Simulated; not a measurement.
These are PBE (plane waves to 420 eV, PAW) values and carry that method's errors.

Electrostatic potential energy of an electron, averaged over planes parallel to the surface, in eV from the Fermi level, for the (100) surface of zinc-blende GaAs in its 1x1 cell (cut with top plane Ga, bottom plane As), relaxed from an ideal cut (the real face may reconstruct), with unlike faces, outermost plane spacing 1.44 Å in the ideal cut, from a spin-polarised start:

(z (Å), V (eV)): (3.77, 5.79); (4.06, 5.79); (4.35, 5.79); (4.64, 5.79); (4.93, 5.79); (5.22, 5.78); (5.51, 5.77); (5.80, 5.73); (6.09, 5.66); (6.38, 5.49); (6.67, 5.11); (6.96, 4.28); (7.25, 2.38); (7.54, 0.95); (7.83, 0.93); (8.12, 0.65); (8.41, -0.56); (8.70, -1.70); (8.99, -1.53); (9.28, -1.46); (9.57, -1.41); (9.86, -1.24); (10.15, -1.37); (10.44, -0.85); (10.73, 0.08); (11.02, 0.13); (11.31, -0.99); (11.60, -2.05); (11.89, -1.94); (12.18, -1.98); (12.47, -1.95); (12.76, -1.81); (13.05, -1.92); (13.34, -1.16); (13.63, -0.16); (13.92, -0.21); (14.21, -1.31); (14.50, -2.17); (14.79, -2.03); (15.08, -2.14); (15.37, -2.12); (15.66, -2.02); (15.95, -2.10); (16.24, -1.23); (16.53, -0.23); (16.82, -0.37); (17.11, -1.48); (17.40, -2.22); (17.69, -2.04); (17.98, -2.13); (18.27, -2.08); (18.56, -1.98); (18.85, -1.98); (19.14, -0.94); (19.43, 0.04); (19.72, -0.19); (20.01, -1.15); (20.30, -1.55); (20.59, -1.76); (20.88, -2.17); (21.17, -2.07); (21.46, -1.20); (21.75, 0.49); (22.04, 2.47); (22.33, 3.54); (22.62, 4.08); (22.91, 4.34); (23.20, 4.47); (23.49, 4.54); (23.78, 4.57); (24.07, 4.58); (24.36, 4.59); (24.65, 4.60); (24.94, 4.60); (25.23, 4.60); (25.52, 4.60)

Set-up: 10 atoms, As5Ga5, 12.9 Å thick at the start; mesh 6x6x1; 0.025 eV smearing; dipole correction on; all atoms relaxed; start symmetry kept, larger cells not searched; spin-polarised from one start with parallel moments (other orders not tried), ending with about 0.1 μB a cell, a value that depends on the mesh; orders that need a larger cell were not tried, no spin-orbit, no U. The slab shows no gap over 0.04 eV on its mesh.

Question: The surface cell has an area of 16.51 Å². What dipole along the normal does the step between the two vacuum levels imply?

Answer: the top vacuum level lies 1.20 eV below the bottom one; p = −ε₀ A ΔV (ε₀ = 0.005526 e/(V·Å)) gives 0.11 e·Å a cell.
